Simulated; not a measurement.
Base system: CdSe in the zinc blende structure (space group F-43m, No. 216; a = 6.133 Å). Axes: x, y, z lie along the cube axes.

Structures relaxed with plane-wave PAW DFT at the r2SCAN level (unnamed code 500 eV), without spin-orbit coupling.

Base:

Simulated powder pattern, Cu Kα1, λ = 1.54056 Å (kinematic, ideal powder, no thermal factors, no anomalous dispersion; the 14 strongest lines at most, above 2 %, up to 2θ = 90°):

```tsv
2θ (°)	I/Imax (%)	hkl
25.13	100	(111)
29.10	3.2	(200)
41.61	74	(220)
49.23	46	(311)
60.31	12	(400)
66.38	18	(331)
75.94	24	(422)
81.48	14	(511)
```

It is then changed as follows: a pure shear with ε_xy = ε_yx = 0.0171; the atoms relax in the strained cell.

After the change:

Simulated powder pattern, Cu Kα1, λ = 1.54056 Å (kinematic, ideal powder, no thermal factors, no anomalous dispersion; the 14 strongest lines at most, above 2 %, up to 2θ = 90°):

```tsv
2θ (°)	d (Å)	I/Imax (%)	hkl
24.84	3.581	97	(111)
25.43	3.500	100	(1 1 -1)
40.88	2.205	26	(202)
41.62	2.168	98	(220)
42.37	2.131	23	(2 0 -2)
48.76	1.866	33	(311)
49.07	1.855	17	(131)
49.40	1.843	13	(1 3 -1)
49.74	1.831	28	(3 1 -1)
60.34	1.533	16	(400)
66.00	1.414	11	(331)
66.81	1.399	13	(3 3 -1)
74.95	1.266	16	(422)
76.99	1.237	15	(4 2 -2)
```

The indices refer to the base's conventional cell, and after the change they are written in the axis order x, z, y (the second index belongs to z, the third to y); one index is shown for lines that coincide. The space group is now Imm2 (No. 44).

Whether these cells are dynamically stable was not tested.
